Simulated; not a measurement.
## A computed series for GeTe: response to strain

The reference is GeTe (space group R3m, No. 160; a rhombohedrally distorted rock salt).

```yaml
crystal:
  lattice:
    - [2.09351, 1.20869, 3.68680]
    - [-2.09351, 1.20869, 3.68680]
    - [0.00000, -2.41737, 3.68680]
  atoms:
    - { symbol: Ge, position: [0.23184, 0.23184, 0.23184] }
    - { symbol: Te, position: [0.76816, 0.76816, 0.76816] }
```

Cartesian axes are those of the cell as printed.

Strains are applied to the cell and any free atomic positions relax; under biaxial strain the out-of-plane vector relaxes too; under stress the whole cell relaxes.

The values are results of r2SCAN, PAW, 500 eV (spin-orbit coupling left out), not measurements.

Notes on the quantities. energy relative to the base: free energy F; band gap: an upper bound: an edge found on the path is not a true extremum; the base alone, so gap differences from the base can be partly due to this and not to strain.

```json
[
 {"variant": "base", "energy relative to the base": "0 meV/atom", "band gap": "0.64 eV", "shortest interatomic distance": "2.815 Å"},
 {"variant": "biaxial strain −2.84 %, plane normal [001], relaxed out of plane", "energy relative to the base": "(withheld)", "band gap": "0.26 eV", "shortest interatomic distance": "2.774 Å"},
 {"variant": "biaxial strain +3.81 %, plane normal [001], relaxed out of plane", "energy relative to the base": "(withheld)", "band gap": "0.80 eV", "shortest interatomic distance": "(withheld)"},
 {"variant": "tensor shear ε_xy = −1.13 %", "energy relative to the base": "+1.6 meV/atom", "band gap": "0.42 eV", "shortest interatomic distance": "2.801 Å"},
 {"variant": "uniaxial stress, 1 GPa tension along z", "energy relative to the base": "+6.4 meV/atom", "band gap": "0.52 eV", "shortest interatomic distance": "2.800 Å"}
]
```

Q: What belongs in the blanks?

A: 
- biaxial strain −2.84 %, plane normal [001], relaxed out of plane, energy relative to the base: +13 meV/atom
- biaxial strain +3.81 %, plane normal [001], relaxed out of plane, energy relative to the base: +22 meV/atom
- biaxial strain +3.81 %, plane normal [001], relaxed out of plane, shortest interatomic distance: 2.871 Å

With Te present, leaving out spin-orbit coupling can change the band edges. Stability under load was not tested beyond the relaxation. A zero or small gap of GeTe under biaxial strain −2.84 %, plane normal [001], relaxed out of plane can be the functional's error rather than a property of the material.
